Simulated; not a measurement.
Mg₂Ge (Fm-3m) under uniaxial stress along [110] (compression positive): hole conductivity mass by r2SCAN with spin-orbit coupling, rigid bands (plane waves, PAW). The unloaded cell, whose axes the loads refer to:

```yaml
crystal:
  lattice:
    - [0.00000, 3.18342, 3.18342]
    - [3.18342, 0.00000, 3.18342]
    - [3.18342, 3.18342, 0.00000]
  atoms:
    - { symbol: Mg, position: [0.75000, 0.75000, 0.75000] }
    - { symbol: Mg, position: [0.25000, 0.25000, 0.25000] }
    - { symbol: Ge, position: [0.00000, 0.00000, 0.00000] }
```

```
uniaxial stress along [110] (compression positive) (GPa)  volume per atom (Å³)  hole conductivity mass (mₑ)
--------------------------------------------------------  --------------------  ---------------------------
-2                                                                       21.78                        0.422
-1                                                                       21.64                        0.441
0                                                                        21.51                        0.447
1                                                                        21.38                            ?
```

Q: Fit a straight line to ln(hole conductivity mass) against the load over the rows given, and predict the row at 1 GPa.

A: The means are x̄ = -1.000 GPa and ȳ = -0.8289; Σ(x − x̄)(y − ȳ) = 0.05755 and Σ(x − x̄)² = 2.000, so the slope is 2.88 % per GPa, and the rows given lie within 1.0 % of the line. At 1 GPa the line gives 0.462 mₑ; the calculation gives 0.419 mₑ, 10 % from it, so the trend bends or changes character over this range.

Masses are for dilute carriers at 300 K, harmonic means over directions unless an axis is named. Stresses and pressures are the targets of the relaxation. The structure type is held at every load. Geometry: cell and atoms relaxed with r2SCAN.
